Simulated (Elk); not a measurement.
A self-consistent single point of InAs (R3m, 2 atoms in the cell) with Elk.

Method: LDA (PW92), all-electron FP-LAPW, Elk's shipped species files, APW+lo basis with extra local orbitals (Elk).

```yaml
crystal:
  lattice:
    - [0.00000, 3.02091, 3.02091]
    - [3.02091, 0.00000, 3.02091]
    - [3.02091, 3.02091, 0.00000]
  atoms:
    - { symbol: In, position: [0.00478, 0.00478, 0.00478] }
    - { symbol: As, position: [0.25000, 0.25000, 0.25000] }
```

Reference input (self-consistent single point, DFT, LDA (PW92), all-electron FP-LAPW, Elk's shipped species files, APW+lo basis with extra local orbitals): rgkmax = 8; swidth = 0.00183747 Ha; ngridk = 3 3 3; gmaxvr = 16 1/bohr; nxlo = 2; lorbcnd = true; rmtscf = 0.91; lmaxi = 2; maxscl = 100. This run's input differs from it in these lines:

```diff
@@ -23,2 +23,8 @@
   0.00183747
+
+epspot
+  3.7e-16
+
+epsengy
+  3.7e-14
```

The program printed (abridged):

```
│ Self-consistent loop started │
│ Loop number : 1 │
 total energy                :     -8140.98531331
│ Loop number : 2 │
 total energy                :     -8140.98073878
RMS change in Kohn-Sham potential (target) :   0.1068881628     (  0.3700000000E-15)
Absolute change in total energy (target)   :   0.4574529891E-02 (  0.3700000000E-13)
│ Loop number : 3 │
 total energy                :     -8140.73485447
RMS change in Kohn-Sham potential (target) :   0.9627477013E-01 (  0.3700000000E-15)
Absolute change in total energy (target)   :   0.2470279479     (  0.3700000000E-13)
│ Loop number : 4 │
   [... lines left out ...]
Absolute change in total energy (target)   :   0.5937636161E-07 (  0.3700000000E-13)
│ Loop number : 98 │
 total energy                :     -8136.16179093
RMS change in Kohn-Sham potential (target) :   0.1970283494E-08 (  0.3700000000E-15)
Absolute change in total energy (target)   :   0.2075557859E-07 (  0.3700000000E-13)
│ Loop number : 99 │
 total energy                :     -8136.16179099
RMS change in Kohn-Sham potential (target) :   0.2448907580E-08 (  0.3700000000E-15)
Absolute change in total energy (target)   :   0.7372273103E-07 (  0.3700000000E-13)
│ Loop number : 100 │
Reached self-consistent loops maximum

Energies :
 Fermi                       :     0.169647758684
 total energy                :     -8136.16179089

Density of states at Fermi energy :    21.54658137
 (states/Hartree/unit cell)

Estimated indirect band gap :   0.2979769810E-01
 from k-point      1 to k-point      2
Estimated direct band gap   :   0.5863668254E-01
 at k-point      2

Charges :
 core                        :    48.00000000
 valence                     :    34.00000000
 interstitial                :    4.154194221
 muffin-tins (core leakage)
  species :    1 (In)
   atom    1                 :    46.88557876     (  0.4935954015E-03)
  species :    2 (As)
   atom    1                 :    30.96022702     (  0.5464887128E-03)
 total in muffin-tins        :    77.84580578
 total calculated charge     :    81.99208081
 total charge                :    82.00000000
 error                       :   0.7919187739E-02

│ Self-consistent loop stopped │
```

The run ended unconverged after 100 iterations, because the energy threshold lies below what double precision can resolve at this total energy. The energy itself had settled to about 1e-7 Ha. The printed band gaps are no gaps of InAs: they are estimates from the coarse 3 × 3 × 3 mesh, beside a nonzero density of states at the Fermi level. InAs has its direct gap at Γ, which LDA closes or nearly closes. 

The starting cell has typed, rounded lattice constants, without a prior relaxation at this level. Its lattice was rescaled by up to half a per cent. One atom was moved a little off its site on purpose. Values depend on the basis (sphere radii, cutoffs, local orbitals), which need not be converged.

Cost on one core of a shared machine: roughly 2 min.
